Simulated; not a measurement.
TlBr (Pm-3m): ε∞ = 5.470, static ε₀ = 53.33, effective LO energy 13.5 meV, hole mass 0.458 mₑ (band masses from the program with r2SCAN+D4 with spin-orbit coupling, rigid bands, cell and atoms relaxed with r2SCAN+d4; dielectric constants and zone-centre modes from r2SCAN+D4 on its own relaxed cell).

Problem. Work out the Fröhlich coupling α = (1/ε∞ − 1/ε₀) √(m Ry/ħω_LO) and what it means for transport at 300 K.

Solution. 1/ε∞ − 1/ε₀ = 0.164 and √(m × 13.606 eV/ħω) = 21.4, so α = 3.52; in weak coupling the polaron mass is about m(1 + α/6). By Feynman's variational polaron with Hellwarth and Biaggio's mobility, the polar-phonon-limited mobility is 16.5 cm²/(V·s) at 300 K (19.5 at 200 K, 14.9 at 400 K).

Model: isotropic Fröhlich coupling of one parabolic band to one effective longitudinal optical (LO) phonon, from the dielectric constants and phonon modes at the zone centre, chosen so that α equals the sum over the polar modes. Acoustic, nonpolar, intervalley and impurity scattering are left out, and they lower the mobility further; with several valleys or bands the averaged mass is a rough stand-in. Semilocal functionals tend to overestimate ε∞, which makes α low and the mobility high.
